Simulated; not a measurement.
# KTaO3: response to strain

The parent structure is KTaO₃ in the cubic perovskite structure (space group Pm-3m, No. 221; a = 3.989 Å). Axes: x, y, z lie along the cube axes.

Strains are applied to the cell and atomic positions relax only as far as the strained cell's symmetry allows, which keeps every structure centrosymmetric; under biaxial strain the out-of-plane vector relaxes too.

Level of theory: r2SCAN, without spin-orbit coupling, earlier PAW set.

Notes on the quantities. pressure: mean of the normal stresses, compression positive.

```csv
variant,volume per atom,smallest direct gap,pressure
base,12.70 Å³,3.30 eV,0.01 GPa
"biaxial strain −1.16 %, plane normal [001], relaxed out of plane",12.46 Å³,3.32 eV,4.28 GPa
"biaxial strain +3.15 %, plane normal [001], relaxed out of plane",13.37 Å³,3.09 eV,-9.05 GPa
"biaxial strain −4.49 %, plane normal [111], relaxed out of plane",12.03 Å³,3.06 eV,12.65 GPa
isotropic strain −1.22 %,12.24 Å³,3.37 eV,8.40 GPa
isotropic strain +1.29 %,13.20 Å³,3.20 eV,-7.41 GPa
isotropic strain +5.40 %,14.87 Å³,2.87 eV,-23.27 GPa
uniaxial strain ε_zz = +5.92 %,13.45 Å³,2.99 eV,-9.54 GPa
tensor shear ε_xz = −3.10 %,12.69 Å³,(withheld),(withheld)
```

Task: Complete the table.

Result: 
- tensor shear ε_xz = −3.10 %, smallest direct gap: 3.00 eV
- tensor shear ε_xz = −3.10 %, pressure: 0.17 GPa

Spin-orbit coupling, missing from the scalar runs, can matter with Ta. No phonon test of stability was made, and polar (ferroelectric) displacements, which tension favours in this perovskite, are left out; they would change the gaps and pressures of the stretched cells.
